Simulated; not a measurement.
# H on the 1x1 (111) surface of ScAl3 (cut with top plane 3 Al + Sc), one in a 1x1 cell, started at the site 'hollow Al-Al-Sc over Al at depth 2.5 Å'

Host crystal: ScAl3, a metal or without a clear band gap (PBE).

All values below come from PBE (plane waves to 420 eV, PAW).

Slab: 17 atoms, 7.4 Å thick at the start under the adsorbate (thin: gaps and levels are the slab's own); k 6x6x1, smearing 0.1 eV, dipole-corrected; 8 atoms held, the rest relaxed; held to the start's symmetry, so lower structures may exist; no spin, no spin-orbit, no U, no dispersion correction. At the end H is still in the hollow, between two Al and one Sc. In PBE this state lies 0.11 eV over the lowest of the starts that converged ('hollow Al-Al-Sc over Al at depth 4.9 Å').

```
Quantity                                                                                                                                                           Value
--------------------------------------------------------------------------------------  --------------------------------------------------------------------------------
adsorption energy against ½ H2(g)                                                                                                                               -0.25 eV
work function of the top face                                                                                                                                    4.12 eV
change of the work function                                                                                                                                     -0.12 eV
change of the step from the bottom to the top vacuum level, against the clean slab                                                                              -0.12 eV
energy released by relaxation                                                                                                                                   0.088 eV
height of the binding atom over the mean of the host atoms within 0.3 Å of the top one                                                                           0.926 Å
nearest host atoms of the binding atom                                                                                          Al at 1.89 Å, Al at 1.89 Å, Sc at 2.04 Å
largest move of a host atom                                                                                                                                       0.07 Å
caution                                                                                 the clean host was not checked against rearrangement in a larger or rattled cell
cost                                                                                                                               about 3 core-minutes (a rough figure)
```

A negative adsorption energy means that the adsorbate is more stable on the surface than in its reference.
